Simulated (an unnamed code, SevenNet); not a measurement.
C axis length of quartz-high SiO₂ (high-temperature phase) at several levels of theory

No measured value is used here.

```json
[
 {"level (code)": "SevenNet-l3i5 (SevenNet)", "value (Å)": "5.587"},
 {"level (code)": "LDA (unnamed code)", "value (Å)": "…"},
 {"level (code)": "PBE (unnamed code)", "value (Å)": "5.586"},
 {"level (code)": "r²SCAN (unnamed code)", "value (Å)": "5.540"},
 {"level (code)": "HSE06 (unnamed code)", "value (Å)": "5.542"}
]
```

Problem. Fill in the missing entries.

Solution. 
- LDA (unnamed code), value (Å): 5.525

LDA, PBE, r²SCAN, HSE06: symmetry holds this phase in the static calculation, where it need not be a minimum. Cutoffs and k meshes differ between the levels. The unnamed code's density-functional and Hartree–Fock values are scalar-relativistic unless marked +SOC, with PAW data made under PBE.

Machine-learned potentials (SevenNet-l3i5) are trained on DFT data, which may include these solids.
